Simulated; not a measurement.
Pressure series in CdS

Take CdS in the zinc blende structure (space group F-43m, No. 216; a = 5.824 Å) as the base.

Cell and atoms are relaxed at each pressure.

Computed with PBEsol (PAW; 420 eV plane waves; without spin-orbit coupling).

```tsv
pressure (GPa)	volume per atom (Å³/atom)
-2	25.584
-1	25.118
0	24.696
0.9	24.348
2.1	?
4.5	23.185
15	20.908
22.5	19.807
30	18.938
```

Q: Fit the third-order Birch–Murnaghan form P(V) = (3B₀/2)[(V₀/V)^(7/3) − (V₀/V)^(5/3)]·[1 + (3/4)(B₀′ − 4)((V₀/V)^(2/3) − 1)] (squares taken in P) to the rows shown and predict the withheld row.

A: Least squares on the printed values gives V₀ = 24.698 Å³/atom, B₀ = 61.7 GPa, B₀′ = 4.5; this predicts 23.927 Å³/atom, and the run gives 23.925 Å³/atom, 0.002 lower.

Load acts through the strain it causes; cell and atoms are relaxed under it. No phonon test of stability was made. Tetrahedral semiconductors of this kind turn to denser phases somewhere between about 1 and 50 GPa; those were not computed, so compressed cells here can lie past the real transition.
